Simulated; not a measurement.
Start of a relaxation of TiAl (1 0 1) on corundum In2O3 (0 0 1), one O vacancy in the substrate at each interface (film strained to the substrate, started from cuts of the bulks and a machine-learned relaxation), prepared with a machine-learned potential:

```xyz
44
Lattice="5.5757 0.0000 -0.0250 2.7879 4.8287 -0.1438 -1.0496 -3.1404 25.5160" Properties=species:S:1:pos:R:3 pbc="T T T"
In     5.4939     3.0108     2.7232
In     5.5237    -0.3045     3.4366
In     2.6845     1.3623     1.1855
In     2.6973     1.3934     5.2256
O      6.2994     1.5529     4.2860
O      3.5606    -0.3900     4.3795
O      7.3776     3.2027     1.8233
O      3.8448     2.9521     4.2711
O      1.5683    -0.2263     2.0297
In     5.4993    -0.1381     7.7163
In     2.7250     1.4926     8.3780
In     5.4983     3.0298     5.8590
In     5.5139     3.1540    10.0974
O      3.5503     3.3003     9.2238
O      1.8872     2.8819     6.7511
O      6.3533     1.3480     9.2607
O      1.8712     0.0081     6.8316
O      3.8500    -0.0968     9.2967
O      4.3746     1.4517     6.7979
In     2.6975     1.6530    12.6423
In     5.5187     3.1642    13.2432
In     5.5297    -0.0401    10.8640
In     5.4350    -0.0169    14.8194
O      1.9240    -0.2037    11.8067
O      3.6175     2.9882    14.0958
O      4.6719     1.7391    11.7154
O      6.6645     1.5644    14.0702
O      7.1638     3.2333    11.6754
Ti     1.3409     0.8162    17.2359
Ti     4.1208     0.8033    17.2191
Al    -0.0549    -1.6338    17.2291
Al     2.7304    -1.5984    17.1150
Ti     1.3512    -0.6585    19.4927
Ti     4.1342    -0.6632    19.4790
Al     2.7456     1.7699    19.5026
Al     5.5285     1.7798    19.4695
Ti     1.3635    -2.0795    21.9727
Ti     4.1537    -2.0873    21.9533
Al     2.7588     0.3203    21.8294
Al     5.5440     0.3122    21.8249
Ti     4.1644     1.3040    24.1159
Ti     6.9446     1.2921    24.1019
Al     2.8037    -1.1047    24.2189
Al     5.5472    -1.1194    24.2871
```

All values below come from PBE (plane waves to 420 eV, PAW). No spin–orbit coupling; the runs are not spin-polarised. Its k-point mesh 6×6×1, Fermi–Dirac width 0.05 eV.

Held fixed: cell quantities a, b, gamma; free forces relaxed under 0.04 eV/Å.

Question: What does it relax into, and how much energy is released?

Answer: The energy falls by 6.551 eV, and the end has space group P1.

```xyz
44
Lattice="5.5751 0.0028 0.0868 2.7874 4.8306 -0.0680 -0.5370 -3.0203 26.0698" Properties=species:S:1:pos:R:3 pbc="T T T"
In     5.5820     2.8466     2.6556
In     5.4891    -0.3762     4.0621
In     2.9282     1.4154     1.4914
In     2.6603     1.2616     5.4520
O      6.3318     1.4515     4.5468
O      3.4659    -0.5265     4.5424
O      8.0608     4.3390     1.8723
O      3.8104     2.8125     4.5116
O      1.2353     0.6896    -0.2006
In     5.4018    -0.2960     7.9904
In     2.6017     1.3270     8.5754
In     5.4321     2.8861     6.0816
In     5.3641     2.9815    10.4154
O      3.4170     3.1162     9.4705
O      1.7975     2.7400     6.9456
O      6.2101     1.1823     9.5526
O      1.7922    -0.1450     7.0081
O      3.7120    -0.2505     9.5508
O      4.2994     1.2844     7.0116
In     2.5548     1.4169    12.5059
In     5.3503     3.0692    13.8409
In     5.3533    -0.2242    11.1149
In     5.4021    -0.3327    15.0873
O      1.6951    -0.3971    11.9825
O      3.6453     0.4587    16.7115
O      4.5700     1.5600    12.0443
O      7.7197     1.5579    14.6835
O      6.9868     3.0534    11.9986
Ti     2.1240     1.5084    16.3712
Ti     4.9213     1.4059    17.8420
Al     0.7445    -1.0303    17.7588
Al     3.5944    -1.0929    17.7907
Ti     2.1213    -0.1328    20.0508
Ti     4.9045    -0.1222    20.1977
Al     3.4985     2.2756    20.0526
Al     6.3153     2.2641    20.1158
Ti     2.0772    -1.7432    22.4220
Ti     4.8658    -1.7314    22.5699
Al     3.4575     0.6880    22.4537
Al     6.2767     0.7036    22.4817
Ti     4.8037     1.5553    24.7060
Ti     7.5411     1.4341    26.1741
Al     3.4110    -0.8400    24.8220
Al     6.2600    -0.7777    24.8737
```
